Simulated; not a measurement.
# Ru on the 1x1 (110) surface of bcc Mo, one in a 2x2 cell, started at the site 'bridge Mo-Mo (span 2.7 Å)'

The numbers are results of PBE (plane waves to 420 eV, PAW), not measurements.

Set-up: 17 atoms, 6.5 Å thick at the start under the adsorbate (thin: gaps and levels are the slab's own); mesh 6x6x1; 0.1 eV smearing; dipole correction on; 8 atoms held, the rest relaxed; symmetry of the start imposed; spin-polarised, no spin-orbit, no U, no dispersion correction. The starting moment vanished. At the end it is still on the bridge, where the imposed symmetry holds it (so this may be a saddle between hollows, not a stable site), with two Mo at 2.34 Å and two more at 3.15 Å. In PBE it is, or lies within 0.03 eV of, the lowest of the starts that converged.

```yaml
adsorption energy against an atom of hcp Ru: 1.13 eV
work_function_of_the_top_face: 3.97 eV
change_of_the_work_function: -0.62 eV
change_of_the_step_from_the_bottom_to_the_top_vacuum_level_against_the_clean_slab: -0.58 eV
energy_released_by_relaxation (from a start with Ru about 0.89 Å further out, so it depends on that start): 2.64 eV
height of the binding atom over the mean of the host atoms within 0.3 Å of the top one: 1.808 Å
magnetic_moment_of_the_cell: 0.00 μB
nearest_host_atoms_of_the_binding_atom: Mo at 2.34 Å, Mo at 2.34 Å, Mo at 3.15 Å
largest_move_of_a_host_atom: 0.10 Å
cost: roughly 50 core-minutes
```

A negative adsorption energy means that the adsorbate is more stable on the surface than in its reference.
